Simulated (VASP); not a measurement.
## AgCl: energy against strain

AgCl (rock salt, Fm-3m, 20.115 Å³/atom and stress up to 0.18 GPa in the relaxed cell, cube axes along x, y and z) under a strain ε along a cube axis (axis z), the other axes held. PBEsol in VASP (plane waves, PAW), 480 eV, 10×10×10 Γ-centred mesh, Gaussian smearing 0.05 eV; ions are relaxed, or left where forces stay under 0.02 eV/Å, within the symmetry of each cell. Against the start cell, which lies near the measured one, the relaxed cell differs by -5.9 % in volume; the values below rest on it.

Here s stands for strain and y for E less E0.

```csv
strain (%),E less E0 (meV/atom)
-3.00,?
-1.50,1.65
-1.00,0.82
-0.50,0.28
0.00,0.00
0.50,-0.03
1.00,0.18
1.50,0.59
```

Q: Fit y against s with a parabola, and predict the withheld value at s = -3.00.

A: Least squares gives y = 0.001 - 0.3407·s + 0.4976·s². Residuals (row less fit): 0.018, -0.019, -0.016, -0.001, 0.015, 0.022, -0.020; standard error 0.023 (degrees of freedom: 4). Twice the quadratic coefficient over the volume, 2 × 0.4976 meV × 10⁴ × 0.1602 / 20.115 Å³, is the elastic constant C11 = 79 ± 2 GPa (± standard error of the fit, which holds the terms cut off). At the withheld row, y = 0.001 - 0.3407 × (-3.0) + 0.4976 × (-3.0)² = 5.502 meV/atom. The calculation gives 6.06 meV/atom, 0.558 meV/atom above the prediction (9.2 % of the range of y, the withheld row included). The row lies outside the fitted rows, so this is an extrapolation. From the scatter of the fitted rows alone, a prediction at this place has a standard error of 0.087 meV/atom, so the miss is 6.4 times that.

A polynomial of degree 3 through the 12 other runs of the series gives 6.03 there, so most of the miss is curvature that the fit leaves out. Rows are the converged runs of the series near zero and its far end, less any whose ions stayed unrelaxed beside relaxed ones; series whose fitted rows scatter by over a few per cent of the range, as at a crossing or softening among them, aren't shown in this form. Most that stay on the fit to the last digits aren't either.
